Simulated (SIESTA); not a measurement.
A self-consistent single point of WC (P1, 2 atoms in the cell) with SIESTA.

Method of the run: GGA PBE, numerical atomic orbitals DZP, PseudoDojo PBE standard norm-conserving potentials (rewritten from UPF to PSML) in SIESTA 5.4.2.

The change in words: atoms moved at random. Reference geometry:
```
CELL_PARAMETERS angstrom
      2.90755     0.00000     0.00000
     -1.45377     2.51801     0.00000
      0.00000     0.00000     2.83064
ATOMIC_POSITIONS crystal
  W  0.00000 0.00000 0.00000
  C  0.66667 0.33333 0.50000
```

Reference input (self-consistent single point, DFT, GGA PBE, numerical atomic orbitals DZP, PseudoDojo PBE standard norm-conserving potentials (rewritten from UPF to PSML)): XC.functional = GGA; XC.authors = PBE; potentials = PseudoDojo PBE standard; PAO.BasisSize = DZP; PAO.EnergyShift = 0.01 Ry; MeshCutoff = 400 Ry; kgrid.MonkhorstPack = 13 13 12; OccupationFunction = FD; ElectronicTemperature = 0.136 eV; MaxSCFIterations = 150; SCF.Mixer.Method = Pulay; SCF.Mixer.Weight = 0.25. This run's input differs from it in these lines:

```diff
@@ -18,4 +18,4 @@
 %block AtomicCoordinatesAndAtomicSpecies
-     0.000000000    0.000000000    0.000000000  1
-     2.747238714    1.586115470    2.674565289  2
+     0.010694992    0.019837566   -0.000652594  1
+     2.736543722    1.566277904    2.675217883  2
 %endblock AtomicCoordinatesAndAtomicSpecies
```

Output (repeated stretches shortened):

```
        iscf     Eharris(eV)        E_KS(eV)     FreeEng(eV)     dDmax    Ef(eV) dHmax(eV)
   scf:    1    -2200.059340    -2220.816518    -2220.825187  1.585668 -2.821475 10.400528
   scf:    2    -2229.922957    -2226.761707    -2226.777936  0.226060 -3.548787  3.177723
   scf:    3    -2227.118625    -2227.043591    -2227.063400  0.109580 -3.783255  0.721121
   scf:    4    -2227.068518    -2227.061738    -2227.081261  0.047944 -3.903722  0.305492
   scf:    5    -2227.065796    -2227.064822    -2227.084695  0.012791 -3.934240  0.025866
   scf:    6    -2227.064885    -2227.064856    -2227.084727  0.001449 -3.940315  0.005201
   scf:    7    -2227.064778    -2227.064824    -2227.084716  0.000544 -3.940881  0.011929
   scf:    8    -2227.064885    -2227.064861    -2227.084728  0.000475 -3.940135  0.002390
   scf:    9    -2227.064853    -2227.064857    -2227.084728  0.000128 -3.940380  0.000210
   scf:   10    -2227.064858    -2227.064858    -2227.084728  0.000009 -3.940366  0.000113
SCF Convergence by DM+H criterion
max |DM_out - DM_in|         :     0.0000090852
max |H_out - H_in|      (eV) :     0.0001133844
SCF cycle converged after 10 iterations

Using DM_out to compute the final energy and forces

siesta: E_KS(eV) =            -2227.0649

siesta: E_KS - E_eggbox =     -2227.0649

siesta: Atomic forces (eV/Ang):
     1   -0.188066   -0.342585    0.009922
     2    0.184906    0.337558   -0.009531
   Tot   -0.003160   -0.005027    0.000391
   Max    0.342585
   Res    0.224001    sqrt( Sum f_i^2 / 3N )
   Max    0.342585    constrained

Stress tensor Voigt[x,y,z,yz,xz,xy] (kbar):      -95.72      -75.29     -105.08        0.04        0.02       -4.81
(Free)E + p*V (eV/cell)    -2225.8943
Target enthalpy (eV/cell)    -2227.0847

siesta: Program's energy decomposition (eV):
siesta: FreeEng =     -2227.084728

   [... lines left out ...]
siesta:    -0.059746   -0.003002    0.000013
siesta:    -0.003002   -0.046994    0.000022
siesta:     0.000013    0.000022   -0.065588

siesta: Cell volume =         20.723781 Ang**3

siesta: Pressure (static):
siesta:                Solid            Molecule  Units
siesta:           0.00062563          0.00053216  Ry/Bohr**3
siesta:           0.05744246          0.04886103  eV/Ang**3
siesta:          92.03297416         78.28399313  kBar
```

The run converged in 10 iterations. Against the reference run the free energy goes up by 2.3 meV/atom, the pressure stays near 9.20 GPa while the xx stress (positive for compression) goes from 8.53 to 9.57 GPa and the largest force goes from 0.000 to 0.391 eV/Å.

The starting cell comes from a database of computed structures (which also holds hypothetical and non-ambient phases and stackings), without a prior relaxation at this level. Its lattice was rescaled by a random factor within 2.5 % of one. For this run, on top of that: atoms moved at random. Spin polarisation is off. Values carry the incompleteness of an atom-centred basis. With a pressure of about 9 GPa the cell is away from its equilibrium volume at this level.

Cost on one core of a shared machine: roughly 2 min.
